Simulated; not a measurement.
A 53-atom cell of Al vacancy in NiAl (Pm-3m), charge 0, off equilibrium (a step of a relaxation). These are PBE, PAW (plane waves to 420 eV) values and carry that method's errors. 4×4×4 shifted k-points, no spin polarisation. The relaxation began from host sites. No random moves were made, so the site's symmetry is held.

```
53
Lattice="8.678 0.000 0.000 0.000 8.678 0.000 0.000 0.000 8.678" Properties=species:S:1:pos:R:3 pbc="T T T"
Ni     0.000     0.000     0.000
Al     1.446     1.446     4.339
Ni     0.000     0.000     2.893
Al     1.446     1.446     7.232
Ni     0.000     0.000     5.786
Al     1.446     4.339     1.446
Ni     0.000     2.893     0.000
Al     1.446     4.339     4.339
Ni     0.000     2.893     2.893
Al     1.446     4.339     7.232
Ni     0.000     2.893     5.786
Al     1.446     7.232     1.446
Ni     0.000     5.786     0.000
Al     1.446     7.232     4.339
Ni     0.000     5.786     2.893
Al     1.446     7.232     7.232
Ni     0.000     5.786     5.786
Al     4.339     1.446     1.446
Ni     2.893     0.000     0.000
Al     4.339     1.446     4.339
Ni     2.893     0.000     2.893
Al     4.339     1.446     7.232
Ni     2.893     0.000     5.786
Al     4.339     4.339     1.446
Ni     2.893     2.893     0.000
Al     4.339     4.339     4.339
Ni     2.893     2.893     2.893
Al     4.339     4.339     7.232
Ni     2.893     2.893     5.786
Al     4.339     7.232     1.446
Ni     2.893     5.786     0.000
Al     4.339     7.232     4.339
Ni     2.893     5.786     2.893
Al     4.339     7.232     7.232
Ni     2.893     5.786     5.786
Al     7.232     1.446     1.446
Ni     5.786     0.000     0.000
Al     7.232     1.446     4.339
Ni     5.786     0.000     2.893
Al     7.232     1.446     7.232
Ni     5.786     0.000     5.786
Al     7.232     4.339     1.446
Ni     5.786     2.893     0.000
Al     7.232     4.339     4.339
Ni     5.786     2.893     2.893
Al     7.232     4.339     7.232
Ni     5.786     2.893     5.786
Al     7.232     7.232     1.446
Ni     5.786     5.786     0.000
Al     7.232     7.232     4.339
Ni     5.786     5.786     2.893
Al     7.232     7.232     7.232
Ni     5.786     5.786     5.786
```

Which atoms (counted from 1) feel the largest forces, and how much energy is released by the end of this relaxation?


| atom | Fx | Fy | Fz | size (eV/Å) |
|---|---|---|---|---|
| Al2 | 0.00 | 0.00 | -0.30 | 0.30 |
| Al4 | 0.00 | 0.00 | 0.30 | 0.30 |
| Al6 | 0.00 | -0.30 | 0.00 | 0.30 |
| Al12 | 0.00 | 0.30 | 0.00 | 0.30 |
| Al18 | -0.30 | 0.00 | 0.00 | 0.30 |
| Al36 | 0.30 | 0.00 | 0.00 | 0.30 |
Relaxation lowers the energy by 0.049 eV.
